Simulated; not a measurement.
The reference is a 12-atom supercell of Mg2Sn (space group Fm-3m, No. 225; a = 6.746 Å) at its relaxed geometry.

Method: PBEsol, without spin-orbit coupling.

One neutral defect a cell, atoms relaxed at fixed cell.

One change was made to it. Results:

```tsv
quantity	base	after
pressure	0.0 GPa	0.9 GPa
largest displacement of a host atom from its site in the perfect cell	–	0.01 Å
```

Which of these changes matches the shifts?
A) Sn vacancy, symmetric start
B) Sn interstitial (started 2.64 Å from the nearest host atom)
C) Sn interstitial (started 2.92 Å from the nearest host atom)
D) Mg interstitial (started 2.64 Å from the nearest host atom), symmetric start
E) Mg on a Sn site (antisite)

E, Mg on a Sn site (antisite). For comparison, the pressure in the other runs: Sn interstitial (started 2.92 Å from the nearest host atom) gives 3.6 GPa; Sn vacancy, symmetric start gives -1.6 GPa; Mg interstitial (started 2.64 Å from the nearest host atom), symmetric start gives 2.2 GPa; Sn interstitial (started 2.64 Å from the nearest host atom) gives 3.6 GPa.

In so small a cell the defect repeats every few ångströms: this is an ordered compound, not a dilute defect. Defects with a symmetric start kept the site's symmetry and may sit on a saddle; the others started slightly shaken.
